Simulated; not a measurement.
Base system: CuI in the zinc blende structure (space group F-43m, No. 216; a = 5.939 Å).

One thing is altered: cell and atoms relaxed at a pressure of 0.9 GPa.

Levels (PAW): PBEsol (420 eV, without spin-orbit coupling); PBEsol+SOC (420 eV, spin-orbit coupling included).

The geometry is relaxed with PBEsol.

PBEsol valence-band top at Γ: 0.00, 0.00, 0.00 eV
PBEsol electron mass: 0.14 mₑ (at Γ)
PBEsol band gap: 1.22 eV

Question: What does PBEsol+SOC give at this geometry for the valence-band top at Γ, electron mass, hole mass and band gap?

Answer: The valence-band top at Γ (three highest Kramers pairs, from the VBM) changes from 0.00, 0.00, 0.00 eV to 0.00, 0.00, -0.50 eV; the electron mass changes from 0.14 mₑ (at Γ) to 0.13 mₑ (at Γ); the hole mass (degenerate bands, along [100]) amounts to 0.17, 0.94 mₑ (at Γ); the band gap falls by 0.175 eV to 1.05 eV. The threefold valence maximum splits by Δso ≈ 0.50 eV.

Single points use the geometry relaxed with PBEsol. The spin-orbit shifts are approximate. Spin-orbit coupling, missing from the scalar runs, can matter with I. Load acts through the strain it causes; cell and atoms are relaxed under it. Masses are band curvatures over ±0.01 Å⁻¹ around the edge. Whether these cells are dynamically stable was not tested. The runs without spin-orbit coupling are not spin-polarised.
